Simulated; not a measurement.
The reference is Se (space group P3_121, No. 152; made of chains).

```yaml
crystal:
  lattice:
    - [4.53455, 0.00000, 0.00000]
    - [-2.26727, 3.92703, 0.00000]
    - [0.00000, 0.00000, 5.04146]
  atoms:
    - { symbol: Se, position: [0.21814, 0.00000, 0.83333] }
    - { symbol: Se, position: [0.00000, 0.21814, 0.16667] }
    - { symbol: Se, position: [0.78186, 0.78186, 0.50000] }
```

All numbers come from PBE, spin-orbit coupling left out.

For the base:

| Quantity | Result |
|---|---|
| Volume per atom | 29.92 Å³ |

Perturbation: a hydrostatic pressure of 50 GPa.

Question: Estimate the effect on the volume per atom.

Answer: The volume per atom falls by 14.758 Å³, from 29.92 Å³ to 15.17 Å³.

A case with no gap was solved on a k-mesh chosen for an insulator, which is coarse for it. From pressure 50 GPa on, the axis ratios lie over 15 % from the base's, so the cell there is far from its starting form. Load acts through the strain it causes; cell and atoms are relaxed under it. No phonon test of stability was made. Competing high-pressure phases were not computed. Along this pressure series the structure jumps between pressure 30 GPa and pressure 50 GPa; cells beyond that are another form of it. No dispersion term is included, though the crystal is made of layers, chains or molecules, so its spacings can come out too wide.
